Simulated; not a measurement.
Worked example: zone-centre phonon calculation of NaLi3 (P1, 8 atoms in the cell).

Method: LDA (PW92), PAW files made with PBE (plane waves).

```xyz
8
Lattice="6.5452 0.0000 0.0000 -3.2726 5.6683 0.0000 0.0000 0.0000 5.3940" Properties=species:S:1:pos:R:3 pbc="T T T"
Na    -0.0144     3.8315     4.0048
Na     3.3380     1.8938     1.3444
Li    -0.0348     1.8309     1.3181
Li     3.3080     3.8530     4.1051
Li     4.9600     0.8807     4.0350
Li    -1.7125     4.7481     1.3445
Li     1.7146     4.7630     1.3244
Li     1.5314     0.8721     4.0996
```

Reference input (self-consistent single point, DFT, PBEsol, plane waves, PAW files made with PBE): basis.ecutwfc = 420 eV; kpoints.mp_grid.grid = 4 4 5; hamiltonian.xc = pbesol; hamiltonian.pseudopotentials = {kind: paw} (the program's default PAW files); scf.occupations.method = fermi_dirac; scf.occupations.width = 0.1 eV. This run's input differs from it in these lines:

Input:
```diff
@@ -20,3 +20,3 @@
 hamiltonian:
-  xc: pbesol
+  xc: lda
   pseudopotentials: { paw: { folder: ./paw }, kind: paw }
@@ -24,6 +24,4 @@
   occupations: { method: fermi_dirac, width: 0.1 }
-output:
-  forces: true
-  eigenvalues: true
-  stress: true
+phonons:
+  method: dfpt
```

Log, with long lists cut:

```
SCF iter   1: F=—  HF=-4142.876103 eV  |F-HF|=—  |Δ(HF+E_count)|=         —  Δρ=9.23e-3  dr2=4.30e-1  ethr=3.10e-3  ⟨swp⟩=8.9  Hψ=5860  notcnv=0
all-band conjugate gradients solve this SCF's bands
preconditioner: auto → Kerker (q_TF=auto, 2.050 Å⁻¹)
SCF iter   2: F=—  HF=-4142.771547 eV  |F-HF|=—  |Δ(HF+E_count)|=   1.05e-1  Δρ=4.61e-3  dr2=1.94e-1  ethr=1.20e-3  ⟨swp⟩=2.0  Hψ=1619  notcnv=0
   [... lines left out ...]
SCF iter   8: F=—  HF=-4142.706775 eV  |F-HF|=—  |Δ(HF+E_count)|=   5.38e-9  Δρ=9.85e-7  dr2=4.53e-9  ethr=1.42e-10  ⟨swp⟩=2.1  Hψ=1473  notcnv=0
SCF iter   9: F=—  HF=-4142.706775 eV  |F-HF|=—  |Δ(HF+E_count)|=  4.95e-10  Δρ=4.01e-7  dr2=2.03e-10  ethr=1.26e-11  ⟨swp⟩=2.2  Hψ=1872  notcnv=0
SCF iter  10: F=—  HF=-4142.706775 eV  |F-HF|=—  |Δ(HF+E_count)|=  7.28e-11  Δρ=1.14e-7  dr2=2.58e-11  ethr=1.00e-12  ⟨swp⟩=2.0  Hψ=1680  notcnv=0
SCF iter  11: F=-4142.706775 eV  HF=-4142.706775 eV  |F-HF|=1.82e-12  |Δ(HF+E_count)|=    0.00e0  Δρ=1.99e-8  dr2=1.44e-12  ethr=1.00e-12  ⟨swp⟩=6.0  Hψ=4319  notcnv=0
SCF 1 converged in 11 iterations: F = -4142.706775 eV  dr2 = 1.44e-12
DFPT response loops at Γ: preconditioner auto → Kerker (q_TF=auto, 2.050 Å⁻¹) (partly filled bands, converged f_vac=0.000) …
phonon interpolation: 4 periodic images of 4 blocks of the force constants (a block to an ordered pair of atoms and a translation) lie up to 7.64e-3 Å farther …
Free energy (F): -4142.706775 eV
Internal energy: -4142.559813 eV  (E = F + TS)
E sigma→0 (E₀):  -4142.633294 eV
Entropy (-TS):   -0.146963 eV (-18.370 meV/atom)
Fermi energy:    1.052551 eV
   [... lines left out ...]
  ASR residual per site (eV/Å²): 5.22e-5 5.41e-5 1.68e-5 1.12e-5 1.40e-5 1.48e-5 1.39e-5 1.38e-5
  Γ frequencies (cm⁻¹): 0.00 0.00 0.00 70.28 73.83 84.64 103.10 106.35 143.23 144.16 150.46 159.42 161.52 167.34 215.74 223.93 229.31 231.09 233.24 236.65 237.75 245.65 247.72 248.99
  non-analytic LO–TO correction: not included (Born effective charges unavailable; polar crystals: no LO–TO splitting at Γ)
```

The run converged in 11 iterations. 

Summary of the result:
```
Item                                                                                                                                                             Result
--------------------------------------------------------  -------------------------------------------------------------------------------------------------------------
Free energy E − TS (on the zero of these files)                                                                                                           -4142.7068 eV
Fermi level (on the code's own zero)                                                                                                                            1.05 eV
Zone-centre frequencies (cm⁻¹; negative means imaginary)  0, 0, 0, 70, 74, 85, 103, 106, 143, 144, 150, 159, 162, 167, 216, 224, 229, 231, 233, 237, 238, 246, 248, 249
```

The starting cell comes from a database of computed structures (which also holds hypothetical and non-ambient phases and stackings), without a prior relaxation at this level. Its atoms were displaced at random from the sites of space group no. 194, so forces remain on them, and the frequencies give the curvature at this distorted geometry, not the phonons of the equilibrium crystal. NaLi3 is a hypothetical compound: lithium and sodium form no known intermetallic phase.

Cost on one core of a shared machine: roughly 4 min.
